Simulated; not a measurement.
```
CELL_PARAMETERS angstrom
      0.01341     2.72958     2.72958
      2.72958     0.01341     2.72958
      2.72958     2.72958     0.01341
ATOMIC_POSITIONS crystal
  Ga 0.00034 0.00034 0.00034
  P  0.24966 0.24966 0.24966
```

The numbers are results of PBEsol with spin-orbit coupling, rigid bands (plane waves, PAW), not measurements. Condition of this run: uniaxial stress along [111] of -1 GPa (compression positive) (the target of the relaxation). Cell: cell and atoms relaxed with PBEsol, then loaded as said.

Problem. What conductivity effective mass (n e² τ/σxx, x along a cube axis) do dilute holes have at 300 K?

Solution. 0.46 mₑ.

Problem. Predict the conductivity mass of dilute electrons at 300 K, likewise from σxx.

Solution. 0.35 mₑ.

Problem. And the band gap?

Solution. 1.41 eV at this level; semilocal functionals usually fall short of the measured gap.

Rigid bands, one relaxation time for all states, no polarons. The three cube axes stay equivalent under this stress, but the masses along [111] and across it differ.
